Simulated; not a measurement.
**A computed series for ZnCu2SnS4: response to strain**

Take ZnCu$_{2}$SnS$_{4}$ (space group I-4, No. 82; a = 5.3175 Å, c = 10.6431 Å) as the base. Axes: x, y, z lie along a, b, c of the conventional cell.

Strains are applied to the cell and any free atomic positions relax; under biaxial strain the out-of-plane vector relaxes too.

The values are results of LDA (plane waves to 420 eV, PAW, no spin-orbit coupling), not measurements.

Candidates:
(a) biaxial strain +2.25 %, plane normal [001], relaxed out of plane
(b) biaxial strain +0.75 %, plane normal [001], relaxed out of plane
(c) biaxial strain +3.00 %, plane normal [001], relaxed out of plane

Notes on the quantities. energy relative to the base: free energy F.

Q: About how far does each lie above the base in energy, in meV/atom? List them lowest first.

A: (b) biaxial strain +0.75 %, plane normal [001], relaxed out of plane (+0.6 meV/atom), (a) biaxial strain +2.25 %, plane normal [001], relaxed out of plane (+5.3 meV/atom), (c) biaxial strain +3.00 %, plane normal [001], relaxed out of plane (+9.3 meV/atom)

Whether these cells are dynamically stable was not tested. The final runs are not spin-polarised.

The program is a code for electronic structure.
